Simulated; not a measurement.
Worked example: self-consistent single point of CdPd (P4mm, 2 atoms in the cell) in the unnamed code.

Computed with LDA (PW92), harder PAW files (source: dft) made with PBE (plane waves; the unnamed code).

The change in words: lattice scaled by 0.98; basis.ecutwfc: 30.9 Ry → 19.8 Ry; hamiltonian.pseudopotentials: {kind: paw} (the program's default PAW files) → {kind: paw, source: dft}. Reference geometry:
```
CdPd
1.0
    3.02815     0.00000     0.00000
    0.00000     3.02815     0.00000
    0.00000     0.00000     3.68241
Cd Pd
1 1
Cartesian
  0.00000   0.00000   0.05000
  1.51407   1.51407   1.84120
```

Reference input (self-consistent single point, DFT, LDA (PW92), plane waves, default PAW files made with PBE): basis.ecutwfc = 30.9 Ry; kpoints.mp_grid.grid = 11 11 9; hamiltonian.xc = lda; hamiltonian.pseudopotentials = {kind: paw} (the program's default PAW files); scf.occupations.method = fermi_dirac; scf.occupations.width = 0.0073 Ry. This run's input differs from it in these lines:

Unnamed-code input:
```diff
@@ -2,5 +2,5 @@
   lattice:
-    - [3.028148, 0.000000, 0.000000]
-    - [0.000000, 3.028148, 0.000000]
-    - [0.000000, 0.000000, 3.682410]
+    - [2.967585, 0.000000, 0.000000]
+    - [0.000000, 2.967585, 0.000000]
+    - [0.000000, 0.000000, 3.608762]
   atoms:
@@ -9,3 +9,3 @@
 basis:
-  ecutwfc: 30.9 Ry
+  ecutwfc: 19.8 Ry
 kpoints:
@@ -14,3 +14,3 @@
   xc: lda
-  pseudopotentials: { kind: paw }
+  pseudopotentials: { kind: paw, source: dft }
 scf:
```

Output, abridged:

```
SCF iter   1: F=—  HF=-14949.788025 eV  |F-HF|=—  |Δ(HF+E_count)|=         —  Δρ=3.79e-1  dr2=5.18e1  ethr=3.10e-3  ⟨swp⟩=4.2  Hψ=8247  notcnv=0
all-band conjugate gradients solve this SCF's bands
preconditioner: auto → Kerker (q_TF=auto, 2.811 Å⁻¹)
SCF iter   2: F=—  HF=-14942.380521 eV  |F-HF|=—  |Δ(HF+E_count)|=    7.41e0  Δρ=2.20e-1  dr2=1.92e1  ethr=3.10e-3  ⟨swp⟩=2.0  Hψ=5565  notcnv=0
   [... lines left out ...]
SCF iter   6: F=—  HF=-14938.274708 eV  |F-HF|=—  |Δ(HF+E_count)|=   4.97e-4  Δρ=3.54e-4  dr2=4.79e-5  ethr=3.87e-6  ⟨swp⟩=2.2  Hψ=3155  notcnv=0  defer=1
SCF iter   7: F=—  HF=-14938.274691 eV  |F-HF|=—  |Δ(HF+E_count)|=   1.66e-5  Δρ=7.90e-5  dr2=2.75e-6  ethr=1.26e-7  ⟨swp⟩=2.0  Hψ=2961  notcnv=0  defer=1
SCF iter   8: F=—  HF=-14938.274691 eV  |F-HF|=—  |Δ(HF+E_count)|=   7.99e-7  Δρ=2.97e-5  dr2=3.22e-7  ethr=7.23e-9  ⟨swp⟩=2.0  Hψ=3358  notcnv=0  defer=1
SCF iter   9: F=-14938.274691 eV  HF=-14938.274691 eV  |F-HF|=9.08e-9  |Δ(HF+E_count)|=   9.18e-8  Δρ=9.12e-6  dr2=1.77e-8  ethr=2.63e-10  ⟨swp⟩=4.6  Hψ=8890  notcnv=0
SCF 1 converged in 9 iterations: F = -14938.274691 eV  dr2 = 1.77e-8
Free energy (F): -14938.274691 eV
Internal energy: -14938.260092 eV  (E = F + TS)
E sigma→0 (E₀):  -14938.267391 eV
Entropy (-TS):   -0.014599 eV (-7.299 meV/atom)
Fermi energy:    18.857653 eV
--- Forces (eV/Å), atoms counted from 1 ---
  atom   1  Cd    -0.00000000    -0.00000000    -0.45258142
  atom   2  Pd     0.00000000    -0.00000000     0.45256388
--- Stress (GPa, compression-positive) ---
       -1.952872      -0.000000       0.000000
       -0.000000      -1.952872      -0.000000
        0.000000      -0.000000       0.116321
  P = ⅓ Tr σ = -1.2631 GPa (-12.631 kbar)
  The stress holds the Pulay correction. Without it, at fixed plane waves, as pw.x and ABINIT print it: P = -621.4359 GPa
```

The run converged in 9 iterations. Against the reference run the pressure goes from -7.69 to -1.26 GPa and the largest force goes from 0.277 to 0.453 eV/Å.

The starting cell comes from a database of computed structures (which also holds hypothetical and non-ambient phases and stackings), without a prior relaxation at this level. Its lattice was rescaled by up to half a per cent. One atom was moved a little off its site on purpose. For this run, on top of that: lattice scaled by 0.98. Spin polarisation is off. The unnamed code's pressure includes its estimate of the finite-basis (Pulay) stress. Without the estimate this run gives -621.44 GPa. The cutoff lies far below the one recommended for these files. Only the self-consistency converged, not the basis: the energy, force and pressure are unreliable, since a Pulay correction of hundreds of GPa can't be trusted to a few GPa. The changes against the reference run therefore don't show what the compression alone does.
